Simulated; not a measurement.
Start from Li2Se in the anti-fluorite structure (space group Fm-3m, No. 225; a = 6.006 Å). Axes: x, y, z lie along the cube axes.

Calculations: PBE (PAW, no spin-orbit coupling).

For the base:

The shortest interatomic distance is 4.915 bohr and the electron mass comes out as 0.63 mₑ along k, 0.32 mₑ across (at X).

Now apply this change: a pure shear with ε_xy = ε_yx = 0.0086, atoms relaxed at fixed cell.

Q: How does this affect the stress?

A: The stress (xx, yy, zz, yz, xz, xy; compression positive) is (0.01, 0.01, 0.01, 0.00, 0.00, -0.47) GPa.

Q: What happens to the shortest interatomic distance?

A: The shortest interatomic distance decreases by 0.0194 bohr (4.915 bohr → 4.895 bohr).

Q: How does this affect the electron mass?

A: The electron mass stays 0.63 mₑ along k, 0.32 mₑ across (at X).

The levels and masses belong to the bands next to the band gap. The cells carry an imposed strain or load. Masses are band curvatures over ±0.01 Å⁻¹ around the edge. Along k means along the line from Γ to the band edge. No phonon test of stability was made.
